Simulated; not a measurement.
```
CELL_PARAMETERS angstrom
      3.71928     0.00000     0.00000
      1.85964     3.22099     0.00000
      1.85964    -1.07366     2.97644
ATOMIC_POSITIONS crystal
  Sr 0.00000 0.00000 0.00000
  O  0.00000 0.50000 0.50000
```

No spin polarisation.

All numbers come from PBE/PAW, without spin-orbit coupling. k-mesh 11×11×11 (Γ-centred); smearing 0.05 eV (Fermi–Dirac).

Predict the electron mass and gap character.


```json
{
 "electron_mass": "1.2 mₑ along k, 0.41 mₑ across (at X)",
 "gap_character": "indirect, Γ → F"
}
```

The cells carry an imposed strain or load. Masses are band curvatures over ±0.01 Å⁻¹ around the edge. Along k means along the line from Γ to the band edge. Stability against distortions was not tested. The cell was made from SrO in the rock salt structure (space group Fm-3m, No. 225) by this change: biaxial strain +1.25 %, plane normal [111], relaxed out of plane.
